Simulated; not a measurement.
Consider the following.

End structure of a 2x2 cell of the 1x1 (110) surface of RuAl (cut with top plane Al + Ru), relaxed from a rattled start:

```
CELL_PARAMETERS angstrom
      6.00720     0.00000     0.00000
      0.00000     8.49547     0.00000
      0.00000     0.00000    25.50000
ATOMIC_POSITIONS crystal
  Al 0.00000 0.25000 0.37566
  Al 0.00000 0.75000 0.37566
  Al 0.50000 0.25000 0.37566
  Al 0.50000 0.75000 0.37566
  Ru 0.25000 0.00000 0.37612
  Ru 0.25000 0.50000 0.37612
  Ru 0.75000 0.00000 0.37612
  Ru 0.75000 0.50000 0.37612
  Al 0.00000 0.00000 0.45853
  Al 0.00000 0.50000 0.45853
  Al 0.50000 0.00000 0.45853
  Al 0.50000 0.50000 0.45853
  Ru 0.25000 0.25000 0.45894
  Ru 0.25000 0.75000 0.45894
  Ru 0.75000 0.25000 0.45894
  Ru 0.75000 0.75000 0.45894
  Al 0.00002 0.24993 0.54160
  Al 0.00025 0.74993 0.54161
  Al 0.50028 0.24987 0.54161
  Al 0.50000 0.74993 0.54162
  Ru 0.25011 0.99994 0.54103
  Ru 0.25011 0.49987 0.54101
  Ru 0.75013 0.99986 0.54102
  Ru 0.75014 0.50001 0.54104
  Al 0.00002 0.99967 0.62437
  Al 0.00037 0.49958 0.62433
  Al 0.50040 0.99965 0.62436
  Al 0.50001 0.49955 0.62436
  Ru 0.25030 0.24962 0.62390
  Ru 0.25022 0.74976 0.62398
  Ru 0.75030 0.24971 0.62397
  Ru 0.75028 0.74955 0.62391
```

Model: 32-atom slab, 6.4 Å thick at the start (thin: gaps and levels are the slab's own), 5x4x1 mesh, Fermi-Dirac 0.1 eV, dipole correction, 16 atoms held, the rest relaxed; no symmetry held; no spin, no spin-orbit, no U.

Problem. Predict the work function of the top face from PBE.

Solution. 4.71 eV
